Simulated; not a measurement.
Stackings of close-packed BN layers, whether or not another structure of BN lies lower:

A. BN, stacking ACBABCBACABACBC
B. BN, stacking ACBC
C. BN, stacking ABC
D. BN, stacking ACBCBC
E. BN, stacking ACBCBABCBABACABACACBC

Methods: PBE (plane waves to 420 eV, PAW); HSE06 (plane waves to 420 eV, PAW). Geometries and values that name no level are of the first. No spin–orbit coupling; PBE gaps are too small against experiment. HSE06 ran on meshes of its own (6×6×6); its edges and gaps are taken over the mesh and over extra points off it, mostly where PBE has its edges.

**Question.** Order them by energy over the cubic form, lowest first.

**Answer.** C (0.0 meV/atom), A (5.6 meV/atom), B (7.1 meV/atom), E (8.5 meV/atom), D (10.5 meV/atom)
